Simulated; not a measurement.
The parent structure is AlN in the wurtzite structure (space group P6_3mc, No. 186; a = 3.130 Å, c = 5.018 Å). Axes: x lies along a and z along c of the hexagonal cell.

All numbers come from PBE/PAW, spin-orbit coupling left out.

For the base:

```
Quantity    Result
--------  --------
Pressure  0.0 kbar
Band gap   4.03 eV
```

One thing is altered: biaxial strain −1.80 %, plane normal [001], relaxed out of plane (Cartesian); in-plane vectors clamped, the third vector and the atoms free.

**Question.** What happens to the electron mass?

**Answer.** The electron mass amounts to 0.28 mₑ out of plane, 0.31 mₑ in plane (at Γ).

**Question.** Estimate the effect on the pressure.

**Answer.** The pressure (mean of the normal stresses, compression positive) goes from zero to 57.5 kbar.

**Question.** Predict the new ratio −ε⊥/ε∥.

**Answer.** The ratio −ε⊥/ε∥ comes out as 0.53.

**Question.** Predict the new band gap.

**Answer.** The band gap rises by 0.322 eV to 4.36 eV.

Effective masses come from finite differences of ±0.01 Å⁻¹. Whether these cells are dynamically stable was not tested.
